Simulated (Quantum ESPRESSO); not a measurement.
Output of a Quantum ESPRESSO run (abridged):

```
     G-vector sticks info
     --------------------
     sticks:   dense  smooth     PW     G-vecs:    dense   smooth      PW
     Sum         847     673    199               106357    76079   11975

     bravais-lattice index     =            0
     lattice parameter (alat)  =       7.8780  a.u.
     unit-cell volume          =    2228.6901 (a.u.)^3
     number of atoms/cell      =            4
     number of atomic types    =            2
     number of electrons       =        36.00
     number of Kohn-Sham states=           22
     kinetic-energy cutoff     =      40.0000  Ry
     charge density cutoff     =     200.0000  Ry
     scf convergence threshold =      1.0E-11
     mixing beta               =       0.4000
     number of iterations used =            8  local-TF  mixing
     Exchange-correlation=  SLA  PW   PBX  PBC
                           (   1   4   3   4   0   0   0)

     crystal axes: (cart. coord. in units of alat)
               a(1) = (   1.000000   0.000000   0.000000 )
               a(2) = (  -0.500000   0.866025   0.000000 )
               a(3) = (   0.000000   0.000000   5.263527 )

     reciprocal axes: (cart. coord. in units 2 pi/alat)
               b(1) = (  1.000000  0.577350 -0.000000 )
               b(2) = (  0.000000  1.154701  0.000000 )
               b(3) = (  0.000000 -0.000000  0.189987 )

     ./cd_pbe_v1.uspp.F.UPF
     Pseudo is Ultrasoft + core correction, Zval = 12.0
     Using radial grid of  889 points,  6 beta functions with:
     Q(r) pseudized with  6 coefficients,  rinner =    1.000   1.000   1.000
                                                       1.000   1.000

     ./s_pbe_v1.4.uspp.F.UPF
     Pseudo is Ultrasoft + core correction, Zval =  6.0
     Using radial grid of  907 points,  6 beta functions with:
     Q(r) pseudized with  8 coefficients,  rinner =    1.300   1.300   1.300
                                                       1.300   1.300

     atomic species   valence    mass     pseudopotential
     Cd               12.00   112.41400     Cd( 1.00)
     S                 6.00    32.06000     S ( 1.00)

     No symmetry found

   Cartesian axes

     site n.     atom                  positions (alat units)
         1        Cd     tau(   1) = (   0.4948660   0.2975992   1.8954485  )
         2        Cd     tau(   2) = (  -0.0119345   0.5673981   2.7513085  )
         3        S      tau(   3) = (   0.5145150   0.2957528   2.5272296  )
         4        S      tau(   4) = (   0.0025530   0.5713013   3.3530664  )

     number of k points=    13  Marzari-Vanderbilt smearing, width (Ry)=  0.0073
                       cart. coord. in units 2pi/alat
        k(    1) = (   0.0000000   0.0000000   0.0000000), wk =   0.0800000
        k(    2) = (   0.0000000   0.2309401   0.0000000), wk =   0.1600000
        k(    3) = (   0.0000000   0.4618803   0.0000000), wk =   0.1600000
   [... 10 lines left out ...]

     Dense  grid:   106357 G-vectors     FFT dimensions: (  36,  36, 192)

     Smooth grid:    76079 G-vectors     FFT dimensions: (  32,  32, 180)

     Initial potential from superposition of free atoms

     starting charge      34.9998, renormalised to      36.0000

     negative rho (up, down):  4.471E-02 0.000E+00

     Self-consistent Calculation

     iteration #  1     ecut=    40.00 Ry     beta= 0.40
     Davidson diagonalization with overlap
     ethr =  1.00E-02,  avg # of iterations =  3.7

     negative rho (up, down):  5.952E-02 0.000E+00

     total energy              =    -277.51084505 Ry
     estimated scf accuracy    <       4.56190114 Ry

     iteration #  2     ecut=    40.00 Ry     beta= 0.40
     Davidson diagonalization with overlap
     ethr =  1.00E-02,  avg # of iterations =  1.0

     negative rho (up, down):  7.761E-02 0.000E+00

     total energy              =    -277.49314804 Ry
     estimated scf accuracy    <       1.08084136 Ry

     iteration #  3     ecut=    40.00 Ry     beta= 0.40
     Davidson diagonalization with overlap
     ethr =  3.00E-03,  avg # of iterations =  1.0

     negative rho (up, down):  7.415E-02 0.000E+00

     total energy              =    -277.52849065 Ry
     estimated scf accuracy    <       0.15284736 Ry

   [... 23 blocks of this kind left out ...]

     iteration # 27     ecut=    40.00 Ry     beta= 0.40
     Davidson diagonalization with overlap
     ethr =  1.00E-13,  avg # of iterations =  4.2

     negative rho (up, down):  4.372E-02 0.000E+00

     total energy              =    -277.52216794 Ry
     estimated scf accuracy    <          2.2E-11 Ry

     iteration # 28     ecut=    40.00 Ry     beta= 0.40
     Davidson diagonalization with overlap
     ethr =  1.00E-13,  avg # of iterations =  1.8

     negative rho (up, down):  4.372E-02 0.000E+00

     End of self-consistent calculation

          k = 0.0000 0.0000 0.0000 (  9473 PWs)   bands (ev):

   -14.5604 -13.2467 -10.3103 -10.2764 -10.2762 -10.1845 -10.1771  -9.9497
    -9.8720  -9.5974  -9.5622  -9.5608  -6.2090  -4.3783  -3.1159  -2.9203
    -2.6736  -2.0076  -1.9874  -0.1932   1.6053   3.0261

          k = 0.0000 0.2309 0.0000 (  9520 PWs)   bands (ev):

   -14.4713 -13.1871 -10.3004 -10.2733 -10.2440 -10.1974 -10.1855  -9.9023
    -9.7939  -9.6124  -9.5615  -9.4913  -5.9305  -4.6557  -3.5768  -3.3398
    -2.7005  -2.4582  -2.0811   0.7811   1.9254   2.5175

   [... 11 blocks of this kind left out ...]

     the Fermi energy is    -2.3115 ev

!    total energy              =    -277.52216794 Ry
     estimated scf accuracy    <          4.1E-12 Ry
     smearing contrib. (-TS)   =      -0.00038570 Ry
     internal energy E=F+TS    =    -277.52178224 Ry

     The total energy is F=E-TS. E is the sum of the following terms:
     one-electron contribution =    -996.23198963 Ry
     hartree contribution      =     514.29750572 Ry
     xc contribution           =     -95.22605612 Ry
     ewald contribution        =     299.63875780 Ry

     convergence has been achieved in  28 iterations

     negative rho (up, down):  4.372E-02 0.000E+00

     Forces acting on atoms (cartesian axes, Ry/au):

     atom    1 type  1   force =     0.00068083   -0.00006660    0.00952184
     atom    2 type  1   force =     0.01999395    0.01206471    0.02472469
     atom    3 type  2   force =    -0.02107454   -0.01253213   -0.01968667
     atom    4 type  2   force =     0.00039976    0.00053402   -0.01455986

     Total force =     0.049487     Total SCF correction =     0.000012

     negative rho (up, down):  4.372E-02 0.000E+00
          total   stress  (Ry/bohr**3)                   (kbar)     P=       -8.54
  -0.00004988   0.00001929   0.00001545           -7.34        2.84        2.27
   0.00001929  -0.00007441   0.00001131            2.84      -10.95        1.66
   0.00001545   0.00001131  -0.00004997            2.27        1.66       -7.35

   JOB DONE.
```

### Question
Write an input that gives this output.

### Answer
Other spellings and defaults could give the same log, and not every line can be read from it. The input that was run (DFT, PBE, plane waves, GBRV 1.5 ultrasoft (PBE) pseudopotentials):

```fortran
&CONTROL
    calculation = 'scf'
    prefix = 'run'
    outdir = './work'
    pseudo_dir = './'
    tprnfor = .true.
    tstress = .true.
/
&SYSTEM
    ibrav = 0
    celldm(1) = 7.877965857
    nat = 4
    ntyp = 2
    ecutwfc = 40
    ecutrho = 200
    occupations = 'smearing'
    smearing = 'cold'
    degauss = 0.0073499
/
&ELECTRONS
    conv_thr = 1.0e-11
    mixing_beta = 0.4
    mixing_mode = 'local-TF'
/
ATOMIC_SPECIES
Cd   112.4140  cd_pbe_v1.uspp.F.UPF
S     32.0600  s_pbe_v1.4.uspp.F.UPF
ATOMIC_POSITIONS {crystal}
Cd    0.666685000    0.343638000    0.360110000
Cd    0.315653000    0.655175000    0.522712000
S     0.685268000    0.341506000    0.480140000
S     0.332394000    0.659682000    0.637038000
K_POINTS {automatic}
5 5 1  0 0 0
CELL_PARAMETERS {alat}
   1.000000000     0.000000000     0.000000000
  -0.500000000     0.866025321     0.000000000
   0.000000000     0.000000000     5.263526545
```

The starting cell comes from a database of computed structures (which also holds hypothetical and non-ambient phases and stackings), without a prior relaxation at this level. The slab is cut from that crystal, and its faces are unrelaxed. Its atoms were displaced at random. Spin polarisation is off, though cut faces can carry moments; the slab shows no gap. The two faces of this cut differ, and no dipole correction was used.
